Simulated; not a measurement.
Start of a relaxation of bcc W (1 1 1) on zinc-blende CdTe (1 1 1) (film strained to the substrate, started from cuts of the bulks and a machine-learned relaxation; slabs Cd4Te4 and W10, which can lie off the formulas), prepared with a machine-learned potential:

```xyz
18
Lattice="4.6810 0.0000 -0.0054 -2.3405 4.0539 0.0298 1.5327 0.8606 24.1604" Properties=species:S:1:pos:R:3 pbc="T T T"
Cd     0.8839     2.3714     0.5752
Cd     2.9707     1.0368     4.6717
Cd     2.9572     3.7668     8.4789
Cd     0.8237     2.2125    12.2988
Te     3.2206     1.0554     1.5972
Te     2.9731     3.7341     5.6070
Te     0.6172     2.4071     9.4790
Te     3.4179     0.7051    13.6745
W      2.3576     1.2821    16.1847
W      0.0269     2.6358    15.3156
W      0.0480     2.5979    17.8301
W      2.3877     3.9572    16.8125
W      2.3929     3.9066    19.4860
W      2.3923     1.2196    18.7995
W      2.3985     1.1715    21.4997
W      4.7339     2.5402    20.4778
W      4.7499     2.4635    22.9769
W      2.4006     3.8763    22.0793
```

Method: PBE (plane waves to 420 eV, PAW). No spin–orbit coupling; the runs are not spin-polarised. Its k-point mesh 8×8×1, Fermi–Dirac width 0.05 eV.

Held fixed: cell quantities a, b, gamma; free forces relaxed under 0.04 eV/Å.

Q: What does it relax into, and how much energy is released?

A: The energy falls by 0.797 eV, and the end has space group P1.

```xyz
18
Lattice="4.6805 -0.0008 0.0748 -2.3404 4.0540 0.0180 1.9469 1.0275 24.4517" Properties=species:S:1:pos:R:3 pbc="T T T"
Cd     0.8064     2.7397     0.7642
Cd     3.1052     1.2993     4.8122
Cd     3.0496     3.9594     8.6548
Cd     0.6615     2.5696    12.4152
Te     3.1301     1.3724     1.9153
Te     3.0890     3.9899     5.7982
Te     0.6925     2.5954     9.5946
Te     2.9744     1.2041    13.6431
W      2.8969     1.1812    16.3369
W      0.5725     2.5430    15.4670
W      0.5293     2.5102    18.0051
W      2.8852     3.8731    17.1125
W      2.8417     3.8378    19.8237
W      2.8541     1.1461    18.9655
W      2.8112     1.1087    21.6829
W      5.1670     2.4728    20.7768
W      5.1259     2.4391    23.3012
W      2.8001     3.8016    22.4463
```
